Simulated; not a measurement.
## By hand: formation energy of CsC16 (C2/m) from the elements

We look at the formation energy of CsC16 (C2/m) from the elements. Reaction: Cs (bcc) + 16 C (graphite) → CsC16 (C2/m). Negative: the products are lower in energy. The value is per atom of the solid.

CsC16 (C2/m), 17 atoms in the cell; this is a structure built by hand that this text hasn't matched to a measured one. Conventional cell: a = 8.567 Å, b = 4.946 Å, c = 9.462 Å, α = 90.00°, β = 98.63°, γ = 90.00°.

Setting: static, neutral cells (PAW) whose structures rest at the PBE+D3(BJ) level. The program runs with its default PAW set. Other levels take these structures. The lattices are those relaxed with PBE+D3(BJ), so at other levels the solids can be strained, which adds to the spread. Larger cells are relaxed on a coarser mesh till forces fall under 0.03 eV/Å, which some starts already meet. A dispersion term (D3(BJ), or D4 for r2SCAN) was computed beside these levels and is taken off wherever the name lacks it. Spin-orbit coupling is left out.

Total energies of the cells in eV, at zero smearing width. They compare only within one column; the weights balance every element.

| cell | atoms | weight | r2SCAN | PBEsol |
|---|---|---|---|---|
| CsC16 (C2/m) | 17 | +1 | -9713.36586 | -9533.61964 |
| Cs (bcc) | 1 | −1 | -5685.91527 | -5585.79453 |
| C (graphite) | 4 | −4 | -1006.66207 | -986.75221 |

r2SCAN: (-9713.36586) − (-5685.91527) − 4 × (-1006.66207) = -0.802 eV; dividing by 17 atoms gives -0.05 eV/atom.

PBEsol: (-9533.61964) − (-5585.79453) − 4 × (-986.75221) = -0.816 eV; dividing by 17 atoms gives -0.05 eV/atom.

What follows from the r2SCAN value: A formula unit of CsC16 has 17 atoms, so it forms with -0.0472 × 17 = -0.802 eV, or -77.4 kJ/mol at 96.485 kJ/mol per eV.
